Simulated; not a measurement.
Take InAs in the zinc blende structure (space group F-43m, No. 216; a = 6.186 Å) as the base. Axes: x, y, z lie along the cube axes.

All numbers come from PBE, no spin-orbit coupling.

Base values:

- Pressure: 0.0 GPa

The change: uniaxial strain ε_zz = −0.50 %, all other strain components held at zero; the atoms relax in the strained cell.

Task: Estimate the effect on the pressure and valley order.

Result: The pressure (mean of the normal stresses, compression positive) goes from zero to 0.3 GPa; the valley order (the lowest conduction-band minima on the path, energy above the VBM, named in the base's zone) comes out as Γ 0.02 eV; L along [1-11] 0.83 eV.

Whether these cells are dynamically stable was not tested. The final runs are not spin-polarised. Gaps under 0.05 eV, about the width of the smearing, are given as zero.
